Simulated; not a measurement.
Structures of equal composition on the (111) surface of germanium: Si on one of 4 surface atoms, no caps; Si on one of 4 atoms of the third shell, no caps; Si on one of 4 atoms under the surface, no caps. The slabs share one bottom face, and each structure is named by its start. These are constructed structures in small cells; real faces may alloy, dewet or reconstruct in larger ones, and not all known structures of the face are among them. Slabs of about 15 Å with all that they carry, Fermi-Dirac smearing of 0.025 eV. Bottom of the slabs: built like the top, H on every dangling bond, free. Relaxed from the named starts with their threefold symmetry kept, on meshes of like density; with Si in the surface, this holds the three Ge top atoms at one height, so that they can't buckle against each other, and a lower structure of less symmetry may exist; energies extrapolated to zero smearing; no spin-orbit coupling, no U. Spin-polarised runs, if any, are marked in brackets, and their order is one that fits the cell; the others ran without spin. Where a second, spin-polarised start was run, the lower counts.

Level of theory: PBE (plane waves to 420 eV, PAW).

Question: Put the candidates in order of energy per 1x1 cell, lowest first, for PBE.

Answer: Si on one of 4 atoms under the surface, no caps (0.000 eV (like top atoms buckled by 0.9 Å), no gap over 0.04 eV on the mesh), Si on one of 4 atoms of the third shell, no caps (0.014 eV (like top atoms buckled by 0.9 Å), no gap over 0.04 eV on the mesh), Si on one of 4 surface atoms, no caps (0.084 eV, no gap over 0.04 eV on the mesh)
